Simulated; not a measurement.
Input for Sc-slab alone, frozen as in the stack:

Input:
```yaml
crystal:
  lattice:
    - [6.637711144, 0.0, 0.0]
    - [-3.318855572, 5.748426474, 0.0]
    - [0.0, 0.0, 28.75]
  atoms:
    - { symbol: Sc, position: [0.333333333, 0.666666667, 0.401319183] }
    - { symbol: Sc, position: [0.340895628, 0.184791738, 0.410678606] }
    - { symbol: Sc, position: [0.84389611, 0.659104372, 0.410678606] }
    - { symbol: Sc, position: [0.815208262, 0.15610389, 0.410678606] }
    - { symbol: Sc, position: [0.502570264, 0.506281976, 0.495577994] }
    - { symbol: Sc, position: [0.493718024, -0.003711712, 0.495577994] }
    - { symbol: Sc, position: [1.003711712, 0.497429736, 0.495577994] }
    - { symbol: Sc, position: [1.0, 0.0, 0.495967459] }
    - { symbol: Sc, position: [0.333333333, 0.666666667, 0.584836814] }
    - { symbol: Sc, position: [0.333333333, 0.166666667, 0.583482034] }
    - { symbol: Sc, position: [0.833333333, 0.666666667, 0.583482034] }
    - { symbol: Sc, position: [0.833333333, 0.166666667, 0.583482034] }
    - { symbol: Sc, position: [0.5, 0.5, 0.669814502] }
    - { symbol: Sc, position: [0.5, 0.0, 0.669814502] }
    - { symbol: Sc, position: [1.0, 0.5, 0.669814502] }
    - { symbol: Sc, position: [1.0, 0.0, 0.669215401] }
  symmetry: { detect: true }
basis:
  ecutwfc: 420
  ecutrho_ratio: 4
  xc_grid: 2
kpoints:
  mp_grid: { grid: [6, 6, 1] }
hamiltonian:
  xc: pbe
  dispersion: d3bj
  pseudopotentials: { kind: paw }
scf:
  n_extra_bands: 28
  occupations: { method: fermi_dirac, width: 0.05 }
output:
  forces: true
  eigenvalues: true
efield:
  axis: 3
  dipole_correction: true
```

Computed with PBE+D3(BJ) (plane waves to 420 eV, PAW). No spin–orbit coupling. Its k-point mesh 6×6×1, Fermi–Dirac width 0.05 eV. A dipole correction is on.

### Question
Write the closing report of this run, without the band table and long remarks, to eight decimals at most.

### Answer
```
SCF converged after 10 iterations
Free energy (F): -34171.790748 eV
Harris-Foulkes:  -34171.790749 eV  (|F-HF|=3.23e-8)
Internal energy: -34171.443718 eV  (E = F + TS)
E sigma→0 (E₀):  -34171.617233 eV
Entropy (-TS):   -0.347030 eV (-21.689 meV/atom)
Fermi energy:    1.216347 eV
Dipole field:    D = 0.001584 V/Å  (p = 0.009602 e·Å, saw-weighted, corrected)
Work function:   Φ+ = 3.4665 eV   Φ− = 3.5120 eV
Levels:          The Fermi level and band energies are counted from a zero that moves with the ramp; work functions are not
--- Per-component energies (eV) ---
  E_band       = -4125.819518
  E_kinetic    = 4161.096239
  E_local      = -166056.535004  (includes V_loc(G=0)·N_el)
  E_nonlocal   = 1339.198206
  E_hartree    = 80171.373792
  E_xc         = -1658.886180
  E_vxc        = -2052.389451  (∫ρ·V_xc dr)
  E_paw        = -15289.797154  (= ΣΔE_a)
  E_vpaw       = -1859.965512  (= ΣTr[D̂ρ^β])
  E_aug_tail   = 0.000162  (compensation charges beyond the density's cutoff)
  E_efield     = 0.000008  (sawtooth field / dipole correction)
  E_vefield    = -0.030502  (∫n·V_field dr)
  E_ewald      = 63166.933876
  E_disp       = -4.827662  (pairwise vdW)
  E_smearing   = -0.347030  (= −TS)
  E_closure    = 0.000000  (closes the sum)
  Σ components = -34171.790748   (vs F -34171.790748, Δ=0.00e0)
--- Forces (eV/Å), atoms counted from 1 ---
  atom   1  Sc    0.00000000     0.00000000     0.37785698
  atom   2  Sc    -0.05908396    -0.36342307     0.00067083
  atom   3  Sc    -0.28519163     0.23287975     0.00067083
  atom   4  Sc     0.34427560     0.13054332     0.00067083
  atom   5  Sc     0.09128543    -0.05520583    -0.13545207
  atom   6  Sc     0.00216694     0.10665841    -0.13545207
  atom   7  Sc    -0.09345237    -0.05145258    -0.13545207
  atom   8  Sc    0.00000000    0.00000000    -0.04443823
  atom   9  Sc    0.00000000     0.00000000     0.02325632
  atom  10  Sc    -0.00553638     0.02524485     0.02934223
  atom  11  Sc     0.02463086    -0.00782778     0.02934223
  atom  12  Sc    -0.01909449    -0.01741706     0.02934223
  atom  13  Sc    -0.01275805     0.00126281    -0.01087237
  atom  14  Sc     0.00528540    -0.01168020    -0.01087237
  atom  15  Sc     0.00747265     0.01041739    -0.01087237
  atom  16  Sc     0.00000000    0.00000000    -0.00768349
  max |Σ_I F_I| component: 5.74e-5 eV/Å
```

Cost: around 90 core-seconds (rough).
